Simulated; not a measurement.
Al on monolayer 1H MoS2, one in a 3x3 cell, energies for each (79.0 Å²). Energies are against an atom of fcc Al, without zero-point or thermal terms; each row is named by its start.

Host crystal: monolayer 1H MoS2, with a band gap (PBE, scalar-relativistic without spin-orbit coupling).

Method: PBE (plane waves to 420 eV, PAW).

Q: Which site binds most strongly?
A) top S
B) over Mo at depth 1.6 Å
C) hollow S-S-S

A: B, over Mo at depth 1.6 Å. Adsorption energies: over Mo at depth 1.6 Å 1.92 eV; hollow S-S-S 2.15 eV; top S 2.44 eV.
